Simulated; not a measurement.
## HgI2 (P4₂/nmc, No. 137, 24 atoms in the cell; start mp-568742)

Calculation: r²SCAN+rVV10 (PAW).

Settings: plane-wave cutoff 500 eV, 6×6×4 k mesh (along the axes of the cell as run), Fermi–Dirac smearing 0.05 eV, scalar-relativistic PAW data made under PBE.

Cell (relaxed at this level):

```cif
data_Hg8I16
_chemical_formula_sum 'Hg8 I16'
_space_group_name_H-M_alt 'P42/nmc :1'
_space_group_IT_number 137
_space_group_name_Hall 'P 4n 2n -1n'
_cell_length_a 8.83681
_cell_length_b 8.83681
_cell_length_c 12.38094
_cell_angle_alpha 90.000
_cell_angle_beta 90.000
_cell_angle_gamma 90.000
loop_
_space_group_symop_operation_xyz
  'x, y, z'
  '-y+1/2, x+1/2, z+1/2'
  '-x, -y, z'
  'y+1/2, -x+1/2, z+1/2'
  'x+1/2, -y+1/2, -z+1/2'
  '-y, -x, -z'
  '-x+1/2, y+1/2, -z+1/2'
  'y, x, -z'
  '-x+1/2, -y+1/2, -z+1/2'
  'y, -x, -z'
  'x+1/2, y+1/2, -z+1/2'
  '-y, x, -z'
  '-x, y, z'
  'y+1/2, x+1/2, z+1/2'
  'x, -y, z'
  '-y+1/2, -x+1/2, z+1/2'
loop_
_atom_site_label
_atom_site_type_symbol
_atom_site_symmetry_multiplicity
_atom_site_Wyckoff_symbol
_atom_site_fract_x
_atom_site_fract_y
_atom_site_fract_z
_atom_site_occupancy
Hg1 Hg 8 g 0.00000 0.25080 0.37447 1
I1 I 4 c 0.00000 0.00000 0.23403 1
I2 I 4 d 0.00000 0.50000 0.23105 1
I3 I 8 f 0.23452 0.23452 0.00000 1
```

```
Item                           Result
--------  ---------------------------
band gap  1.61 eV (on the SCF k mesh)
```

Note: the relaxation could not lower the start's symmetry, so the cell can be a saddle point above a distorted one.

Spin–orbit coupling is not included; with these elements it can move the gap by several tenths of an eV or more.

Static lattice: no zero-point or thermal effects.

A start named mp-… is a Materials Project structure, which need not be a measured phase.
